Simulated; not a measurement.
## Response to strain in LiCl

Start from LiCl in the rock salt structure (space group Fm-3m, No. 225; a = 5.150 Å). Axes: x, y, z lie along the cube axes.

Strains are applied to the cell and any free atomic positions relax.

Method: PBE (PAW, without spin-orbit coupling).

Notes on the quantities. energy relative to the base: free energy F.

```tsv
change	energy relative to the base	band gap	electron mass	shortest interatomic distance
base	0 meV/atom	6.26 eV	0.47 mₑ (at Γ)	2.575 Å
uniaxial strain ε_zz = −2.50 %	+1.9 meV/atom	6.38 eV	0.47 mₑ (at Γ)	2.511 Å
uniaxial strain ε_zz = −1.50 %	+0.7 meV/atom	6.33 eV	0.47 mₑ (at Γ)	[?]
uniaxial strain ε_zz = −1.00 %	+0.3 meV/atom	6.31 eV	0.47 mₑ (at Γ)	[?]
uniaxial strain ε_zz = +0.50 %	+0.1 meV/atom	6.22 eV	0.47 mₑ (at Γ)	2.575 Å
uniaxial strain ε_zz = +1.00 %	+0.3 meV/atom	[?]	0.47 mₑ (at Γ)	2.575 Å
uniaxial strain ε_zz = +1.50 %	+0.6 meV/atom	6.15 eV	0.47 mₑ (at Γ)	2.575 Å
uniaxial strain ε_zz = +2.00 %	+1.0 meV/atom	6.12 eV	0.46 mₑ (at Γ)	2.575 Å
uniaxial strain ε_zz = +2.50 %	+1.5 meV/atom	6.08 eV	0.47 mₑ (at Γ)	2.575 Å
uniaxial strain ε_zz = +3.00 %	+2.2 meV/atom	6.05 eV	0.47 mₑ (at Γ)	2.575 Å
```

Question: Some entries are withheld; estimate them.

Answer: 
- uniaxial strain ε_zz = −1.50 %, shortest interatomic distance: 2.537 Å
- uniaxial strain ε_zz = −1.00 %, shortest interatomic distance: 2.549 Å
- uniaxial strain ε_zz = +1.00 %, band gap: 6.19 eV

Masses are band curvatures over ±0.01 Å⁻¹ around the edge. Whether these cells are dynamically stable was not tested.
